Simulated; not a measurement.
## Gaps and masses across 8 crystals of space group P6_3mc

All by PBEsol with spin-orbit coupling, rigid bands; geometry: cell and atoms relaxed with PBEsol.

```json
[
 {"Crystal": "CdSe", "volume per atom (Å³)": "28.1", "band gap": "0.42 eV", "electron conductivity mass": "0.063 mₑ", "hole conductivity mass": "0.95 mₑ", "E_g(mₑ/m* − 1)": "6.2 eV"},
 {"Crystal": "ZnO", "volume per atom (Å³)": "11.8", "band gap": "0.69 eV", "electron conductivity mass": "0.153 mₑ", "hole conductivity mass": "2.1 mₑ", "E_g(mₑ/m* − 1)": "3.8 eV"},
 {"Crystal": "CuI", "volume per atom (Å³)": "26.2", "band gap": "1.05 eV", "electron conductivity mass": "0.151 mₑ", "hole conductivity mass": "0.76 mₑ", "E_g(mₑ/m* − 1)": "5.9 eV"},
 {"Crystal": "CdS", "volume per atom (Å³)": "24.7", "band gap": "1.08 eV", "electron conductivity mass": "0.133 mₑ", "hole conductivity mass": "1.26 mₑ", "E_g(mₑ/m* − 1)": "7.1 eV"},
 {"Crystal": "GaN", "volume per atom (Å³)": "11.4", "band gap": "1.88 eV", "electron conductivity mass": "0.179 mₑ", "hole conductivity mass": "1.54 mₑ", "E_g(mₑ/m* − 1)": "8.6 eV"},
 {"Crystal": "SiC", "volume per atom (Å³)": "10.3", "band gap": "2.12 eV", "electron conductivity mass": "0.36 mₑ", "hole conductivity mass": "1.28 mₑ", "E_g(mₑ/m* − 1)": "-"},
 {"Crystal": "MgTe", "volume per atom (Å³)": "33.4", "band gap": "2.13 eV", "electron conductivity mass": "0.173 mₑ", "hole conductivity mass": "1.14 mₑ", "E_g(mₑ/m* − 1)": "10.2 eV"},
 {"Crystal": "AlN", "volume per atom (Å³)": "10.5", "band gap": "4.10 eV", "electron conductivity mass": "0.31 mₑ", "hole conductivity mass": "1.01 mₑ", "E_g(mₑ/m* − 1)": "9.3 eV"}
]
```

The last column is given only where the electrons sit in one nearly round valley (density-of-states mass close to the conductivity mass).

Does the electron mass follow the gap, and the gap the size of the cell?

The mass follows the gap loosely (rank correlation 0.79), and the gap follows the volume per atom weakly at most (-0.38). Rows with one valley and with several are mixed here. Lightest electrons: CdSe (P6_3mc); heaviest: SiC (P6_3mc, here the 2H polytype with four atoms a cell, not the common 4H or 6H).

Two-band k·p theory gives mₑ/m* = 1 + E_P/E_g for a minimum at Γ. Does one E_P serve the rows of the last column?

The column has a median of 7.1 eV and runs from 3.8 to 10.2 eV. So one E_P doesn't describe the set. The rule holds for a direct gap between s-like and p-like states; remote bands and masses at 300 K (above the band-edge mass in narrow gaps) make the implied E_P low.

Masses are for dilute carriers at 300 K, harmonic means over directions unless an axis is named.

Formula and space group known from diffraction (Crystallography Open Database), not checked to be the room-temperature form: CuI (P6_3mc).
